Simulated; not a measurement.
Take W in the bcc (W type) structure (space group Im-3m, No. 229; a = 3.154 Å) as the base.

The other end (x = 1) is Cr in the bcc (W type) structure (space group Im-3m, No. 229; non-magnetic): 11.14 Å³/atom, gap zero.

Calculations: DFT with PBEsol, PAW potentials and a 420 eV plane-wave cutoff, without spin-orbit coupling.

Base values:

```
Item                             Value
-----------------------------  -------
Shortest interatomic distance  2.732 Å
```

Modification: a fraction x = 0.5 of the W sites is given to Cr, ordered in a cell of 4 atoms (starting symmetry Imma) and fully relaxed.

Starting cell:

```xyz
4
Lattice="0.0000 0.0000 -2.9939 -2.9939 2.9939 0.0000 4.4909 1.4970 1.4970" Properties=species:S:1:pos:R:3 pbc="T T T"
Cr     0.0000     0.0000     0.0000
W     -1.4970     1.4970    -1.4970
Cr     0.0000     2.9939     0.0000
W      1.4970     1.4970    -1.4970
```

Estimate the effect on the mixing energy and shortest interatomic distance.

The mixing energy is +0.07 eV/atom (to 0.01 eV only: unlike meshes or grids); the shortest interatomic distance drops by 0.157 Å (2.732 Å → 2.575 Å).

Each cell is one ordered arrangement of few atoms, which overstates ordering effects compared with a random alloy. Whether these cells are dynamically stable was not tested. Starting moments died away, wholly or in part, for x(Cr) = 0.5, 4 atoms, Imma and W → Cr; another magnetic solution may exist. All final runs are without spin polarisation. Real Cr is antiferromagnetic at low temperature and ambient pressure, an order that this cell doesn't hold.
